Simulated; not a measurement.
System: HgO (P3₂21, No. 154, 6 atoms in the cell; start mp-1077107; a measured phase of this formula has another space group). Method: r²SCAN0 (plane waves, PAW).

Run with plane-wave cutoff 520 eV, 9×9×4 k mesh (along the axes of the cell as run), Fermi–Dirac smearing 0.01 eV, scalar-relativistic PAW data made under PBE.

Cell (relaxed with PBEsol):

```cif
data_Hg3O3
_chemical_formula_sum 'Hg3 O3'
_space_group_name_H-M_alt 'P3221'
_space_group_IT_number 154
_space_group_name_Hall 'P 32 2"'
_cell_length_a 3.61493
_cell_length_b 3.61493
_cell_length_c 8.74279
_cell_angle_alpha 90.000
_cell_angle_beta 90.000
_cell_angle_gamma 120.000
loop_
_atom_site_label
_atom_site_type_symbol
_atom_site_symmetry_multiplicity
_atom_site_Wyckoff_symbol
_atom_site_fract_x
_atom_site_fract_y
_atom_site_fract_z
_atom_site_occupancy
Hg1 Hg 3 a 0.76606 0.76606 0.00000 1
O1 O 3 b 0.45032 0.45032 0.50000 1
```

Problem. Predict the band gap and smallest direct gap on the k points sampled.

Solution. 
- band gap: 3.54 eV
- smallest direct gap on the k points sampled: 3.74 eV

Note: cell and atoms aren't relaxed at this level (largest force component 0.25 eV/Å, pressure -1.2 GPa).

Spin–orbit coupling is not included.

The computed numbers hold no vibrational or temperature effects.

The result took about 10 core-minutes (a rough figure).

A start named mp-… is a Materials Project structure, which need not be a measured phase.
